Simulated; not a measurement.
```
CELL_PARAMETERS angstrom
      4.02922     0.00000     0.00000
      0.00000     5.69814     0.00000
      0.00000     0.00000    27.17959
ATOMIC_POSITIONS crystal
  Mg 0.00000 0.00607 0.99986
  S  0.50000 0.25852 0.00014
  Mg 0.50000 0.51065 0.07424
  S  0.00000 0.76047 0.07457
  Mg 0.00000 0.01098 0.14856
  S  0.50000 0.26087 0.14842
  Mg 0.50000 0.51093 0.22258
  S  0.00000 0.76077 0.22258
  Mg 0.00000 0.01098 0.29661
  S  0.50000 0.26087 0.29675
  Mg 0.50000 0.51065 0.37093
  S  0.00000 0.76047 0.37060
  Mg 0.00000 0.00607 0.44530
  S  0.50000 0.25852 0.44503
  Zn 0.50000 0.49796 0.51637
  S  0.00000 0.73426 0.51658
  Zn 0.00000 0.99434 0.58500
  S  0.50000 0.23533 0.58465
  Zn 0.50000 0.49434 0.65360
  S  0.00000 0.73545 0.65379
  Zn 0.00000 0.99428 0.72258
  S  0.50000 0.23555 0.72258
  Zn 0.50000 0.49434 0.79156
  S  0.00000 0.73545 0.79138
  Zn 0.00000 0.99434 0.86017
  S  0.50000 0.23533 0.86052
  Zn 0.50000 0.49796 0.92880
  S  0.00000 0.73426 0.92859
```

Methods: PBE (plane waves to 420 eV, PAW); HSE06 (plane waves to 420 eV, PAW). Geometries and values that name no level are of the first. Scalar-relativistic, without spin–orbit coupling; PBE gaps are too small against experiment. Its k-point mesh 6×4×1, Fermi–Dirac width 0.01 eV. HSE06 ran on meshes of its own (5×4×5); its edges and gaps are taken over the mesh and over extra points off it, mostly where PBE has its edges.

Task: This cell holds two materials in layers. Name them, and give its gap and band alignment.

Result: A (110) superlattice of 7 layers of MgS and 7 of ZnS (both in the zinc blende type), in-plane lattice that of MgS; the cell holds Mg7S14Zn7 (MgS held in this type, which need not be the stable form). Offsets are the edge of ZnS less that of MgS.
```
Quantity                                                                               Result
----------------------------------------------------------------------  ---------------------
strain of bulk ZnS held on this lattice, in plane and along the normal  +4.68 %, then -2.74 %
PBE gap of the superlattice over the mesh and listed points off it                    2.03 eV
valence offset, ZnS less MgS (PBE)                                                   +0.97 eV
valence offset, ZnS less MgS (HSE06 edges on the PBE line-up)                        +1.00 eV
```
